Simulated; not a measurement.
**Step by step: energy of the reaction between neutral defects in SnO2 (rutile, P4₂/mnm)**

Consider the energy of the reaction between neutral defects in SnO2 (rutile, P4₂/mnm). Reaction: cell B + cell C → cell A + 24 SnO2 (rutile). The sign is products less reactants.

A: a supercell of 72 sites of SnO2 (rutile, P4₂/mnm) with one empty Sn site amid 6 O; one empty O site amid 3 Sn; Sn off the lattice sites (4 O at 1.99–2.22 Å); Sn off the lattice sites (3 O at 2.15–2.22 Å); the closest two of these centres are 1.1 Å apart, the farthest 2.8 Å; spin state with PBE: run without spin.

B: a supercell of 72 sites of SnO2 (rutile, P4₂/mnm) with Sn off the lattice sites (6 O at 2.01–2.14 Å); partly filled levels with PBE (interstitial Sn is a shallow donor, whose electrons go into the conduction band of the insulating host); spin state with PBE: run without spin.

C: a supercell of 72 sites of SnO2 (rutile, P4₂/mnm) with one empty O site amid 3 Sn; spin state with PBE: run without spin.

Method: PAW, neutral cells at 0 K with nuclei at rest, on structures from PBE. The program runs with its default PAW set. Larger cells are relaxed from a start prepared with the learned potential CHGNet, on a coarser mesh till forces fall under 0.03 eV/Å, which some starts already meet. A dispersion term (D3(BJ), or D4 for r2SCAN) was computed beside these levels and is taken off wherever the name lacks it. Spin-orbit coupling is left out. Nothing is corrected for the filling of the conduction band or for the cell's size, so the reaction energy holds for these small cells and can differ much from that of dilute defects. Cell A has symmetry Pm and got no random move, so less symmetric positions, which may lie lower, weren't tried. Cell B has symmetry P2/m and got no random move, so less symmetric positions, which may lie lower, weren't tried. Cell C has symmetry Amm2 and got no random move, so less symmetric positions, which may lie lower, weren't tried.

Total energies of the cells in eV, at zero smearing width. They compare only within one column; the weights balance every element.

```tsv
cell	atoms	weight	PBE
A: SnO2:2 Sn_i + V_O + V_Sn	72	+1	-177268.04993
B: SnO2:Sn_i	73	−1	-177834.11739
C: SnO2:V_O	71	−1	-171246.98995
SnO2 (rutile)	72	+1	-171815.63342
```

PBE: (-177268.04993) − (-177834.11739) − (-171246.98995) + (-171815.63342) = -2.576 eV.

What follows from the PBE value: Per mole of the reaction as written, -2.576 eV × 96.485 = -248.5 kJ.
